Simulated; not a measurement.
Data:

```yaml
crystal:
  lattice:
    - [-2.97301, 2.97301, 4.93120]
    - [2.97301, -2.97301, 4.93120]
    - [2.97301, 2.97301, -4.93120]
  atoms:
    - { symbol: Ge, position: [0.75000, 0.25000, 0.50000] }
    - { symbol: Ge, position: [0.00000, 0.00000, 0.00000] }
    - { symbol: Se, position: [0.63884, 0.62500, 0.51384] }
    - { symbol: Se, position: [0.37500, 0.88884, 0.01384] }
    - { symbol: Se, position: [0.11116, 0.12500, 0.48616] }
    - { symbol: Se, position: [0.87500, 0.36116, 0.98616] }
```

No spin polarisation.

Method: PBEsol, PAW, 420 eV (scalar-relativistic without spin-orbit coupling). Settings: 8×8×8 k-points, 0.05 eV Fermi–Dirac smearing.

### Question
Predict the pressure (mean of the normal stresses, compression positive).

### Answer
-13.3 kbar.

### Question
Predict the space group.

### Answer
I-42d (No. 122).

The cells carry an imposed strain or load. No phonon test of stability was made. The cell was made from GeSe2 (space group I-42d, No. 122; a cell from a computed database, its experimental status unchecked) by this change: isotropic strain +2.68 %.
